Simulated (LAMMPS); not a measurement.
Quenches at 1e+12 K/s across the composition of Ag (fcc) with a share x of Ag sites Pt; each row starts from its own melt temperature.

Computed with classical MD, pair style eam, the elements' _u3.eam files (universal-3 set of Foiles, Baskes and Daw); code LAMMPS.

| x | density | state |
|---|---|---|
| 0.25 | 12.8 g/cm³ (one sample) | partly crystallised, with much disorder left |
| 0.5 | 15.8 g/cm³ (one sample) | crystallised |
| 0.75 | 18.6 g/cm³ (one sample) | crystallised |

Caution: the cell keeps the atom count and shape of the starting crystal, which eases freezing.
